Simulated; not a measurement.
No gap correction and no spin-orbit coupling; mid-gap values are interpolated between computed energies.

A. LaAlO₃ (R-3c, 10 atoms a cell, 10.9 Å³ an atom), along the normal of (110)
B. SrF2 (Fm-3m, fluorite, 3 atoms a cell, 16.2 Å³ an atom), along the normal of (001)
C. GeTe (R3m, 2 atoms a cell, 28.4 Å³ an atom), along the normal of (100)
D. CsF (Fm-3m, rock salt, 2 atoms a cell, 27.2 Å³ an atom), along the normal of (111)

Q: Put the candidates in order of mid-gap decay constant of the slowest evanescent state, lowest first, for r2SCAN.

A: C (0.07 1/Å), A (0.40 1/Å), D (0.47 1/Å), B (0.54 1/Å)
